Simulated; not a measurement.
CuI (zinc blende), cell Cu32I32, begun in the crystal structure [in the run: it stayed crystalline; mean temperature 302 K (target 300 K)]; MD at a mean temperature of 302 K and a mean pressure of 0.0 GPa, 2.3 ps sampled (in preparation the cell's shape was held), k-points: Γ only, no spin polarisation or spin-orbit coupling.

Prepared at the same level. On the run's last frame a denser k-mesh moved the forces by 0.007 eV/Å rms, the static pressure by -0.23 GPa and the free energy by -16 meV/atom, which is about how far such values are converged. Warnings of the run: datasets by core, stress scf threshold loose, symmetry auto disabled.

Task: Give the I-Cu-I angle; first peak of g(Cu-I); density; volume per atom at the level PBE, large-core I.

Result: 
- I-Cu-I angle: mean 109°, spread 7°, most frequent near 110°
- first peak of g(Cu-I): 2.61 Å, height 8.7
- density: 5.46 g/cm³
- volume per atom: 29.0 Å³
